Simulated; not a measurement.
A structure of blue-P on blue-P on blue-P on blue-P on blue-P (facing atoms over hollows or bridges; blue-P a predicted or substrate-bound sheet, here free) off equilibrium:

```
CELL_PARAMETERS angstrom
      3.25388     0.00000     0.00000
     -1.62694     2.81794     0.00000
      0.00000     0.00000    37.60000
ATOMIC_POSITIONS crystal
  P  0.33333 0.66667 0.23936
  P  0.66667 0.33333 0.27234
  P  0.33333 0.66667 0.36144
  P  0.66667 0.33333 0.39441
  P  0.33333 0.66667 0.48351
  P  0.66667 0.33333 0.51649
  P  0.33333 0.66667 0.60559
  P  0.66667 0.33333 0.63856
  P  0.33333 0.66667 0.72766
  P  0.66667 0.33333 0.76064
```

All values below come from PBE+D3(BJ) (plane waves to 420 eV, PAW). Spin–orbit coupling is left out. Its k-point mesh 12×12×1, Fermi–Dirac width 0.01 eV. A dipole correction is on.

Task: What forces act on the atoms (eV/Å, in the order given)?

Result: 
| atom | Fx | Fy | Fz |
|---|---|---|---|
| P1 | 0.000 | 0.000 | -0.074 |
| P2 | 0.000 | 0.000 | 0.130 |
| P3 | 0.000 | 0.000 | -0.106 |
| P4 | 0.000 | 0.000 | 0.110 |
| P5 | 0.000 | 0.000 | -0.108 |
| P6 | 0.000 | 0.000 | 0.108 |
| P7 | 0.000 | 0.000 | -0.110 |
| P8 | 0.000 | 0.000 | 0.106 |
| P9 | 0.000 | 0.000 | -0.130 |
| P10 | 0.000 | 0.000 | 0.074 |
